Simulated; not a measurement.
## 6 layers of SnS2, started at parallel, shifted by (2/3,1/3) (SnS2 octahedral (1T); facing S atop S, which symmetry holds and which is mostly a maximum against sliding)

Calculation: PBE+D3(BJ) (plane waves to 420 eV, PAW). No spin–orbit coupling. Its k-point mesh 9×9×1, Fermi–Dirac width 0.01 eV. A dipole correction is on.

The gap between facing atomic planes comes out as 3.62, 3.61, 3.61, 3.61, 3.62 Å and the step of the vacuum level across the stack (top less bottom) is 0.00 eV. The PBE gap over the mesh and listed points off it is 1.44 eV, indirect (lowest direct gap 1.67 eV) and the valence and conduction edges under the vacuum level of the lower face is 6.75 and 5.31 eV.

```xyz
18
Lattice="3.6643 0.0000 0.0000 -1.8321 3.1734 0.0000 0.0000 0.0000 51.2600" Properties=species:S:1:pos:R:3 pbc="T T T"
S      1.8321     1.0578     7.6916
Sn     0.0000     0.0000     9.1757
S      0.0000     2.1156    10.6588
S      0.0000     2.1156    14.2795
Sn     1.8321     1.0578    15.7623
S      0.0000     0.0000    17.2452
S      3.6643     0.0000    20.8570
Sn     0.0000     2.1156    22.3399
S      1.8321     1.0578    23.8228
S      1.8321     1.0578    27.4373
Sn     0.0000     0.0000    28.9202
S      0.0000     2.1156    30.4031
S      0.0000     2.1156    34.0147
Sn     1.8321     1.0578    35.4975
S      1.8321     3.1734    36.9803
S      1.8321     3.1734    40.6013
Sn     0.0000     2.1156    42.0844
S      1.8321     1.0578    43.5685
```
